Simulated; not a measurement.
Effect of O → Te on TiO2

The reference is TiO$_{2}$ in the rutile structure (space group P4_2/mnm, No. 136; a = 4.6434 Å, c = 2.9638 Å).

It is then changed as follows: full substitution O → Te, then cell and atoms are relaxed.

Computed with PBE, without spin-orbit coupling. Settings: 7×7×12 k-points, 0.05 eV Fermi–Dirac smearing, for the changed cell.

The volume per atom grows by 18.00 Å³ (10.65 Å³ → 28.65 Å³) and the density increases by 1.705 g/cm³, from 4.15 g/cm³ to 5.86 g/cm³. The lattice parameter a grows by 2.1222 Å (4.643 Å → 6.766 Å) and the c/a ratio shrinks by 0.083 (0.638 → 0.555). The space group is still P4_2/mnm (No. 136) and the shortest interatomic distance rises by 0.751 Å to 2.709 Å. The band gap goes from 1.86 eV to zero.

With Te present, leaving out spin-orbit coupling can change the band edges. No phonon test of stability was made. As relaxed here, TiTe2 is a hypothetical phase, not in the database extracts checked. All final runs are without spin polarisation.
